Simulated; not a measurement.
W, pressure series

The parent structure is W in the bcc (W type) structure (space group Im-3m, No. 229).

```yaml
crystal:
  lattice:
    - [-1.59176, 1.59176, 1.59176]
    - [1.59176, -1.59176, 1.59176]
    - [1.59176, 1.59176, -1.59176]
  atoms:
    - { symbol: W, position: [0.00000, 0.00000, 0.00000] }
```

Cell and atoms are relaxed at each pressure.

Calculations: PBE, PAW, 420 eV (without spin-orbit coupling).

| case | density | shortest interatomic distance |
|---|---|---|
| base | 18.92 g/cm³ | 2.757 Å |
| pressure −2 GPa | 18.80 g/cm³ | 2.763 Å |
| pressure −1 GPa | 18.86 g/cm³ | 2.760 Å |
| pressure 3 GPa | 19.11 g/cm³ | 2.748 Å |
| pressure 7 GPa | 19.34 g/cm³ | 2.737 Å |
| pressure 15 GPa | 19.79 g/cm³ | 2.716 Å |
| pressure 30 GPa | … | 2.682 Å |
| pressure 50 GPa | … | 2.643 Å |
| pressure 75 GPa | … | … |
| pressure 100 GPa | 23.42 g/cm³ | 2.568 Å |

Problem. Fill in the withheld entries from the trend.

Solution. 
- pressure 30 GPa, density: 20.56 g/cm³
- pressure 50 GPa, density: 21.48 g/cm³
- pressure 75 GPa, density: 22.51 g/cm³
- pressure 75 GPa, shortest interatomic distance: 2.602 Å

Load acts through the strain it causes; cell and atoms are relaxed under it. No phonon test of stability was made. No other phases were tried under pressure. All final runs are without spin polarisation.
